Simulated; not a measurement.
**KI, response to strain**

Start from KI in the rock salt structure (space group Fm-3m, No. 225; a = 7.1824 Å). Axes: x, y, z lie along the cube axes.

Strains are applied to the cell and any free atomic positions relax; under biaxial strain the out-of-plane vector relaxes too.

The values are results of PBE (plane waves to 420 eV, PAW, spin-orbit coupling left out), not measurements.

Notes on the quantities. pressure: mean of the normal stresses, compression positive.

```json
[
 {"change": "base", "pressure": "0.00 GPa", "electron mass": "0.34 mₑ (at Γ)", "out-of-plane strain": "–", "shortest interatomic distance": "3.591 Å", "band gap": "3.86 eV"},
 {"change": "biaxial strain −3.00 %, plane normal [001], relaxed out of plane", "pressure": "0.67 GPa", "electron mass": "0.31 mₑ out of plane, 0.34 mₑ in plane (at Γ)", "out-of-plane strain": "+0.98 %", "shortest interatomic distance": "3.483 Å", "band gap": "3.97 eV"},
 {"change": "biaxial strain −2.50 %, plane normal [001], relaxed out of plane", "pressure": "0.54 GPa", "electron mass": "0.32 mₑ out of plane, 0.34 mₑ in plane (at Γ)", "out-of-plane strain": "+0.81 %", "shortest interatomic distance": "3.501 Å", "band gap": "3.95 eV"},
 {"change": "biaxial strain −2.00 %, plane normal [001], relaxed out of plane", "pressure": "0.41 GPa", "electron mass": "0.32 mₑ out of plane, 0.34 mₑ in plane (at Γ)", "out-of-plane strain": "+0.65 %", "shortest interatomic distance": "3.519 Å", "band gap": "3.93 eV"},
 {"change": "biaxial strain −1.50 %, plane normal [001], relaxed out of plane", "pressure": "0.30 GPa", "electron mass": "0.33 mₑ (at Γ)", "out-of-plane strain": "+0.48 %", "shortest interatomic distance": "3.537 Å", "band gap": "3.91 eV"},
 {"change": "biaxial strain −1.00 %, plane normal [001], relaxed out of plane", "pressure": "0.19 GPa", "electron mass": "0.34 mₑ (at Γ)", "out-of-plane strain": "+0.32 %", "shortest interatomic distance": "3.555 Å", "band gap": "3.89 eV"},
 {"change": "biaxial strain −0.50 %, plane normal [001], relaxed out of plane", "pressure": "0.09 GPa", "electron mass": "0.34 mₑ (at Γ)", "out-of-plane strain": "+0.16 %", "shortest interatomic distance": "3.573 Å", "band gap": "3.87 eV"},
 {"change": "biaxial strain +1.50 %, plane normal [001], relaxed out of plane", "pressure": "-0.24 GPa", "electron mass": "0.34 mₑ (at Γ)", "out-of-plane strain": "-0.48 %", "shortest interatomic distance": "3.574 Å", "band gap": "3.80 eV"},
 {"change": "biaxial strain +2.00 %, plane normal [001], relaxed out of plane", "pressure": "-0.31 GPa", "electron mass": "–", "out-of-plane strain": "-0.63 %", "shortest interatomic distance": "3.569 Å", "band gap": "3.78 eV"},
 {"change": "biaxial strain +3.00 %, plane normal [001], relaxed out of plane", "pressure": "-0.43 GPa", "electron mass": "0.36 mₑ out of plane, 0.34 mₑ in plane (at Γ)", "out-of-plane strain": "-0.94 %", "shortest interatomic distance": "3.558 Å", "band gap": "3.75 eV"}
]
```

Spin-orbit coupling, missing from the scalar runs, can matter with I. Masses are band curvatures over ±0.01 Å⁻¹ around the edge. Stability against distortions was not tested.

The program is an electronic-structure code.
